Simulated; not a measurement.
## PBE against r2SCAN: GaP, P → N

Take GaP in the zinc blende structure (space group F-43m, No. 216; a = 5.506 Å) as the base.

(Cell as relaxed with PBE.)

Levels (PAW, earlier PAW set): PBE (420 eV, scalar-relativistic without spin-orbit coupling); r2SCAN (500 eV, spin-orbit coupling left out).

Each level relaxes its own structure.

```tsv
base	PBE	r2SCAN
volume per atom	20.87 Å³	20.25 Å³
lattice parameter a	5.506 Å	5.452 Å
band gap	1.58 eV	1.85 eV
```

It is then changed as follows: every P is replaced by N, then cell and atoms are relaxed.

```csv
quantity,PBE,r2SCAN
"hole mass (degenerate bands, along [100])","0.15, 0.90, 0.90 mₑ (at Γ)","0.18, 0.86, 0.86 mₑ (at Γ)"
shift of the gap caused by the change,-0.04 eV,+0.32 eV
band gap,1.54 eV,2.17 eV
volume per atom,11.77 Å³,11.38 Å³
```

PBE's shift of the gap caused by the change lies 0.36 eV below r2SCAN's; PBE's band gap lies 0.63 eV below r2SCAN's; PBE's volume per atom lies 0.39 Å³ above r2SCAN's (3.4 %). Neither level is exact; r2SCAN is the comparison here, not a measurement.

Effective masses come from finite differences of ±0.01 Å⁻¹. No phonon test of stability was made. This is not the structure that GaN has at room temperature and ambient pressure.
